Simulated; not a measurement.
Results of PBEsol (plane waves, PAW) for CsCl-type CoAl.

Settings: plane-wave cutoff 520 eV, 22×22×22 k mesh, Fermi–Dirac smearing of 0.042 eV (set automatically by the program), no spin polarisation, scalar-relativistic PAW data made under PBE.

Computed at the level's own relaxed cell.

Hill averages of the elastic tensor: K = 193.6 GPa, G = 124.6 GPa. Volume 11.246 Å³/atom, mean atomic mass 42.957 u.

### Question
Work out the density, the sound velocities of a polycrystal and the elastic Debye temperature, and Pugh's ratio at this level.

### Answer
ρ = 1.66054 × 42.957/11.246 = 6.343 g/cm³. v_l = √[(K + 4G/3)/ρ] = 7.531 km/s and v_t = √(G/ρ) = 4.432 km/s. The mean follows from 3/v_m³ = 1/v_l³ + 2/v_t³: v_m = 4.912 km/s. Θ_D = (ħ/k_B) v_m (6π²/V)^(1/3) = 76.38 K Å s/km × 4.912 × 1.7397 Å⁻¹ = 653 K, counting all atoms of the cell. K/G = 1.55, to be set beside Pugh's rough bound of 1.75 between brittle and ductile metals.

The program is a quantum-chemistry and plane-wave code.
